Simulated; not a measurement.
ZrS2 on GaSe (ZrS2 octahedral (1T); facing atoms over hollows or bridges; layers strained to one cell), space group P3m1.

```yaml
crystal:
  lattice:
    - [3.77091, 0.00000, 0.00000]
    - [-1.88546, 3.26571, 0.00000]
    - [0.00000, 0.00000, 28.80000]
  atoms:
    - { symbol: Se, position: [0.66667, 0.33333, 0.31388] }
    - { symbol: Ga, position: [0.33333, 0.66667, 0.35488] }
    - { symbol: Ga, position: [0.33333, 0.66667, 0.43978] }
    - { symbol: Se, position: [0.66667, 0.33333, 0.48063] }
    - { symbol: S, position: [0.33333, 0.66667, 0.58671] }
    - { symbol: Zr, position: [0.66667, 0.33333, 0.63518] }
    - { symbol: S, position: [0.00000, 0.00000, 0.68374] }
```

Calculation: PBE+D3(BJ) (plane waves to 420 eV, PAW). No spin–orbit coupling; PBE gaps are too small against experiment. Its k-point mesh 9×9×1, Fermi–Dirac width 0.01 eV. A dipole correction is on.

List the levels next to the gap at Γ, from the top of the valence band as sampled on the mesh (both layers are in their 1×1 cells, so no bands are folded; the table ends after a fixed count of bands, which can cut a degenerate set).


```tsv
band	E − E_v (eV)
v4	-0.676
v3	-0.552
v2	-0.552
v1	-0.036
c1	0.892
c2	0.892
c3	1.857
c4	2.156
```
